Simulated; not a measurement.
A run: HfSi2 with a change (pressure 9 GPa); the program, PBE, PAW, cutoff 420 eV, scalar-relativistic without spin-orbit coupling.

Input:

Input:
```yaml
crystal:
  lattice:
    - [1.8246210257, -7.1814931062, 0]
    - [1.8246210257, 7.1814931062, 0]
    - [0, 0, 3.6295961978]
  atoms:
    - { symbol: Si, position: [0.9449524583, 0.0550475417, 0.75] }
    - { symbol: Si, position: [0.0550475417, 0.9449524583, 0.25] }
    - { symbol: Si, position: [0.2498092494, 0.7501907506, 0.75] }
    - { symbol: Si, position: [0.7501907506, 0.2498092494, 0.25] }
    - { symbol: Hf, position: [0.6048514834, 0.3951485166, 0.75] }
    - { symbol: Hf, position: [0.3951485166, 0.6048514834, 0.25] }
basis: { ecutwfc: 420, ecutrho_ratio: 4, xc_grid: 2, fft_grid_basis: typed }
kpoints: { mp_grid: { grid: [13, 13, 13] } }
hamiltonian:
  xc: pbe
  dispersion: none
  pseudopotentials: { kind: paw }
scf: { occupations: { method: fermi_dirac, width: 0.05 } }
relax: { f_tol: 0.01, max_steps: 60, cell: { stress_tol: 0.02, p_target: 9.0 } }
output: { forces: true, stress: true }
checkpoint: { write: state.ck, write_every: 1000 }
```

Output (explanatory and most iteration lines left out):

```
Relaxation: its limit of steps is 60 (relax.max_steps)
Pseudopotential: Si, paw, valence charge 4
Pseudopotential: Hf, paw, valence charge 26
Crystal: 6 atoms, lattice volume = 95.121 Å³
Basis set: ecut = 420 eV, 1863 PW (Γ), exchange–correlation on 100×100×50 points (8 copies of the dense FFT grid, shifted against one another)
Bands: 41, of which v1, the nominal top of the filled ones, is band 34 counted from 1 (33 counted from 0)
Symmetry: 8 space group operations
Space group: Cmcm (ITA 63), of the structure as read, at distance tolerance 4.6e-5 Å
k-points: 343 of 2197
Functional: x = pbe(κ = 0.804, μ = 0.2195149727645171), c = pbe(β = 0.06672455060314922)
SCF iter   1: F=—  HF=-33989.302151 eV  |F-HF|=—  |Δ(HF+E_count)|=         —  Δρ=2.90e-3  dr2=2.82e-2  ethr=1.77e-3  ⟨swp⟩=6.7  Hψ=55881  notcnv=0  defer=9
SCF iter   2: F=—  HF=-33989.301645 eV  |F-HF|=—  |Δ(HF+E_count)|=   5.07e-4  Δρ=1.75e-3  dr2=1.22e-2  ethr=4.15e-5  ⟨swp⟩=1.8  Hψ=17452  notcnv=0  defer=28
SCF 1 converged in 7 iterations: F = -33989.300513 eV  dr2 = 8.55e-8
relax step   1: F+E_penalty+E_count = -33989.30051254 eV  Δ(F+E_penalty+E_count) = +0.000e0 eV  max|allowed force component| = 3.746e-3 eV/Å  Δτ_max = 0.0000 Å  P = +4.491 GPa  Ω = 95.121 Å³  (7 SCF iters, dr2 threshold 1.00e-7 eV, accepted)
[... steps on the carried basis left out ...]
relax step   5: F+E_penalty+E_count = -33989.18445720 eV  Δ(F+E_penalty+E_count) = +5.829e-4 eV  max|allowed force component| = 7.998e-3 eV/Å  Δτ_max = 0.0000 Å  P = +8.990 GPa  Ω = 92.345 Å³  stress off target by 1.78e-2 GPa  SCF on the basis re-selected at this cell (its energy is not comparable with the rows above)  (7 SCF iters)
SCF converged after 7 iterations
Free energy (F): -33989.184457 eV
Internal energy: -33989.173927 eV  (E = F + TS)
E sigma→0 (E₀):  -33989.179192 eV
Entropy (-TS):   -0.010530 eV (-1.755 meV/atom)
Fermi energy:    16.612168 eV
--- Forces (eV/Å), atoms counted from 1 ---
  atom   1  Si     0.00000000    -0.00557849    -0.00000000
  atom   2  Si    -0.00000000     0.00557849     0.00000000
  atom   3  Si    -0.00000000    -0.00096485     0.00000000
  atom   4  Si     0.00000000     0.00096485    -0.00000000
  atom   5  Hf     0.00000000    -0.00799798    -0.00000000
  atom   6  Hf    -0.00000000     0.00799798     0.00000000
--- Stress (GPa, compression-positive) ---
        8.982179       0.000000       0.000000
        0.000000       8.984498      -0.000000
        0.000000      -0.000000       9.003165
  P = ⅓ Tr σ = 8.9899 GPa (89.899 kbar)
--- Relaxed structure (4 steps of the walk, 3 accepted, 1 SCFs on fresh bases) ---
  cell:  # Å, volume = 92.3446 Å³
    - [1.8103840174073695, -7.075756843208201, 1.4922648168586644e-18]
    - [1.8103840174073695, 7.075756843208201, 1.492264816858662e-18]
    - [2.9684622883828686e-18, -6.125387175763177e-34, 3.6044418606529165]
  atoms:
    - { symbol: Si, position: [0.9442254951355024, 0.05577450486449753, 0.75] }
    - { symbol: Si, position: [0.05577450486449753, 0.9442254951355024, 0.25] }
    - { symbol: Si, position: [0.2498429049560582, 0.7501570950439417, 0.75] }
    - { symbol: Si, position: [0.7501570950439417, 0.2498429049560582, 0.25] }
    - { symbol: Hf, position: [0.6042439469440398, 0.39575605305596007, 0.75] }
    - { symbol: Hf, position: [0.39575605305596007, 0.6042439469440398, 0.25] }
```

Load acts through the strain it causes; cell and atoms are relaxed under it. No phonon test of stability was made. No other phases were tried under pressure. The final runs are not spin-polarised. The cell was made from HfSi₂ (space group Cmcm, No. 63) by this change: pressure 9 GPa.
